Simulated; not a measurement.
**NbAs (I4_1md): the defect Nb on the As site (Nb_As)**

Level of theory: PBE, PAW (plane waves to 420 eV). Details: 72-site cell; 4×4×3 shifted k-points; start: the As site; not converged in cell size; the relaxation kept the symmetry of the starting site; flagged in the runs: a host that isn't quite at rest in this cell.

Neighbours after relaxation, in Å: of the Nb atom: Nb 2.63, Nb 2.63, Nb 2.63, Nb 2.63, As 2.79, As 2.79.

Formation energies E_f are those of the neutral cell. Chemical conditions: As-rich (Δμ(As) = 0.00 eV, Δμ(Nb) = -1.39 eV; only phases computed here count, gases as isolated molecules at 0 K); Nb-rich (Δμ(As) = -1.39 eV, Δμ(Nb) = 0.00 eV; only phases computed here count, gases as isolated molecules at 0 K). Reference phases: As: rhombohedral As, Nb: bcc Nb.

```json
[
 {"charge": "0", "moment (μB)": "not spin-polarised", "largest move off a lattice site (Å)": "0.81", "E_f, As-rich (eV)": "5.41", "E_f, Nb-rich (eV)": "2.64"}
]
```

Flagged in the runs: a host that isn't quite at rest in this cell.

All states together cost very roughly 4 core-hours.
